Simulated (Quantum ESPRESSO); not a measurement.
# σyz against shear in fcc Pd (space group 225): C44 (Quantum ESPRESSO, PBE)

```yaml
crystal:
  lattice:
    - [0.00000, 1.97751, 1.97751]
    - [1.97356, 0.00395, 1.97356]
    - [1.97356, 1.97356, 0.00395]
  atoms:
    - { symbol: Pd, position: [0.00000, 0.00000, 0.00000] }
```

Method: PBE, GBRV 1.5 ultrasoft (PBE) pseudopotentials (plane waves; Quantum ESPRESSO). Settings: ecutwfc = 52 Ry; ecutrho = 416 Ry; occupations = smearing; smearing = fermi-dirac; degauss = 0.0036749 Ry; potentials = {Pd: pd_pbe_v1.4.uspp.F.UPF}; K_POINTS = automatic 38 38 38 0 0 0; conv_thr = 1e-10 Ry; mixing_beta = 0.7. The cell above is the first row's. The rows shear the cubic cell: the yz and zy parts of the deformation are each γ/2. At γ = 0 the shear stress vanishes by symmetry. Stress is positive in tension. In all rows the k mesh is held.

| γ (%) | σyz (GPa) |
|---|---|
| 0.4 | 0.269 |
| 0.8 | 0.534 |
| 1.2 | 0.799 |
| 1.6 | 1.067 |
| 2.0 | 1.336 |
| 2.4 | 1.609 |
| 2.8 | ? |

Taking a straight line for σyz over the 6 complete rows: With u = γ - 1.4, the rows have u = -1.0000, -0.6000, -0.2000, 0.2000, 0.6000, 1.0000. Means: u 0, σyz 0.9357. About the means, the sum of products is 1.8748 and the sum of squares of u is 2.8000; the slope is their ratio. Least squares gives σyz = 0.9357 + 0.66957·u. Residuals (row less fit): 0.0029, 0.0000, -0.0028, -0.0026, -0.0014, 0.0037; standard error 0.0031 (degrees of freedom: 4). The slope of the line, 0.66957 GPa per cent, gives C44 ≈ 100 × 0.66957 = 67 GPa, for the static lattice.

Q: What does the fit predict for σyz at γ = 2.8, and how far is the calculated value from it?

A: u = 1.4000, so σyz = 0.9357 + 0.66957 × 1.4000 = 1.8731 GPa. The calculation gives 1.884 GPa, 0.0109 GPa above the prediction (0.7 % of the range of σyz in the table). The row lies outside the fitted rows, so this is an extrapolation. From the scatter of the fitted rows alone, a prediction at this place has a standard error of 0.0043 GPa, so the miss is 2.6 times that.

Carrying the step between the two nearest rows on in a straight line would have given 1.882, off by 0.002; series whose last step already gives the withheld value aren't shown. The reference cell has the volume at which an earlier scan in this program and functional put its minimum by a fit. The unstrained cell stands at a pressure of -0.08 GPa, and the constants belong to that pressure. Spin polarisation is off. Without a gap such slopes are sensitive to mesh and smearing. Cutoffs and mesh are single choices, not tested for convergence of this quantity. Series with a scatter that would blur these digits, or in which a gap closes, are not shown. Strain series were run only where this level's volume lies within 10 % of a first guess from the measured size.
